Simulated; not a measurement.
**AlN: alloy series**

Consider AlN in the zinc blende structure (space group F-43m, No. 216; a = 4.378 Å).

The other end (x = 1) is GaN in the zinc blende structure (space group F-43m, No. 216): 11.38 Å³/atom, gap 1.70 eV; this end may not be an ambient phase.

Ga replaces a fraction x of Al; each row is one arrangement (x, atoms in the cell, starting space group or random), fully relaxed.

Level of theory: PBEsol (PAW, no spin-orbit coupling).

Notes on the quantities. gap character: in this cell's own zone, which can be folded; bowing parameter b of this ordering: Eg = [1−x] Eg[0] + x Eg[1] − b x [1−x]. Eg is the smallest gap of each cell, indirect in AlN (conduction minimum at X) and direct at Γ in GaN, so b mixes different band edges and isn't the bowing of the direct gap.

```json
[
 {"change": "base", "gap character": "–", "bowing parameter b of this ordering": "–", "density": "3.25 g/cm³"},
 {"change": "x(Ga) = 0.25, 8 atoms, R3m", "gap character": "…", "bowing parameter b of this ordering": "-0.3 eV", "density": "4.01 g/cm³"},
 {"change": "x(Ga) = 0.333, 6 atoms, Imm2", "gap character": "direct at Γ", "bowing parameter b of this ordering": "-2.2 eV", "density": "4.26 g/cm³"},
 {"change": "x(Ga) = 0.5, 8 atoms, Cm", "gap character": "direct at Γ", "bowing parameter b of this ordering": "-1.3 eV", "density": "4.74 g/cm³"}
]
```

### Question
What belongs in the blanks?

### Answer

- x(Ga) = 0.25, 8 atoms, R3m, gap character: indirect, Γ → F

These are small ordered cells, not random alloys; other orderings at the same x differ. Stability against distortions was not tested. This is not the structure that AlN has at room temperature and ambient pressure. This is not the structure that GaN has at room temperature and ambient pressure. k-point labels follow each cell's own Brillouin zone.
